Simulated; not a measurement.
Take ScAl3 in the Cu3Au type structure (space group Pm-3m, No. 221; a = 4.0725 Å; relaxed with 0.1 eV smearing) as the base. Axes: x, y, z lie along the cube axes.

Structures relaxed with PBEsol (PAW, scalar-relativistic without spin-orbit coupling).

Base:

Simulated powder pattern, Cu Kα1, λ = 1.54056 Å (kinematic, ideal powder, no thermal factors, no anomalous dispersion; the 14 strongest lines at most, above 2 %, up to 2θ = 90°):

| 2θ (°) | I/Imax (%) | hkl |
|---|---|---|
| 21.81 | 6.8 | (100) |
| 31.03 | 5.4 | (110) |
| 38.25 | 100 | (111) |
| 44.46 | 48 | (200) |
| 50.04 | 2.3 | (210) |
| 64.68 | 29 | (220) |
| 77.71 | 34 | (311) |
| 81.87 | 9.7 | (222) |

After one change:

Simulated powder pattern, Cu Kα1, λ = 1.54056 Å (kinematic, ideal powder, no thermal factors, no anomalous dispersion; the 14 strongest lines at most, above 2 %, up to 2θ = 90°):

```json
[
 {"2θ (°)": "21.81", "I/Imax (%)": "13"},
 {"2θ (°)": "37.81", "I/Imax (%)": "100"},
 {"2θ (°)": "38.70", "I/Imax (%)": "93"},
 {"2θ (°)": "44.46", "I/Imax (%)": "31"},
 {"2θ (°)": "44.47", "I/Imax (%)": "62"},
 {"2θ (°)": "63.50", "I/Imax (%)": "10"},
 {"2θ (°)": "64.70", "I/Imax (%)": "38"},
 {"2θ (°)": "65.92", "I/Imax (%)": "8.9"},
 {"2θ (°)": "76.90", "I/Imax (%)": "22"},
 {"2θ (°)": "77.43", "I/Imax (%)": "11"},
 {"2θ (°)": "77.99", "I/Imax (%)": "11"},
 {"2θ (°)": "78.58", "I/Imax (%)": "21"},
 {"2θ (°)": "80.79", "I/Imax (%)": "9.7"},
 {"2θ (°)": "83.00", "I/Imax (%)": "9.1"}
]
```

### Question
Which of these changes matches the shifts?
(A) tensor shear ε_xy = +1.67 %
(B) tensor shear ε_xy = +0.67 %
(C) tensor shear ε_xy = +0.33 %
(D) tensor shear ε_xy = +2.00 %

### Answer
A, tensor shear ε_xy = +1.67 %. Its volume per atom is 16.88 Å³ against 16.89 Å³, and its space group is Cmmm (No. 65).

The cells carry an imposed strain or load. Stability against distortions was not tested. All final runs are without spin polarisation.
